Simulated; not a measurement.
The reference is BaTe in the rock salt structure (space group Fm-3m, No. 225; a = 7.064 Å). Axes: x, y, z lie along the cube axes.

The values are results of Kohn–Sham DFT with the PBE functional, run with PAW and 420 eV plane waves, scalar-relativistic without spin-orbit coupling, not measurements.

Strains are applied to the cell and any free atomic positions relax.

One change was made to it. Results:

The pressure (mean of the normal stresses, compression positive) goes from zero to -0.39 GPa; the band gap grows by 0.018 eV, from 1.66 eV to 1.67 eV; the valence-band top at Γ (three highest levels, from the VBM) goes from 0.00, 0.00, 0.00 eV to 0.00, 0.00, -0.03 eV.

Question: Name the change that was made.
A) uniaxial strain ε_zz = −2.50 %
B) uniaxial strain ε_zz = −3.00 %
C) uniaxial strain ε_zz = −2.00 %
D) uniaxial strain ε_zz = +3.00 %
E) uniaxial strain ε_zz = +1.50 %

Answer: E, uniaxial strain ε_zz = +1.50 %. For comparison, the valence-band top at Γ in the other runs: uniaxial strain ε_zz = −2.50 % gives 0.00, -0.06, -0.06 eV; uniaxial strain ε_zz = +3.00 % gives 0.00, 0.00, -0.05 eV; uniaxial strain ε_zz = −3.00 % gives 0.00, -0.08, -0.08 eV; uniaxial strain ε_zz = −2.00 % gives 0.00, -0.05, -0.05 eV.

With Te present, leaving out spin-orbit coupling can change the band edges. Whether these cells are dynamically stable was not tested.
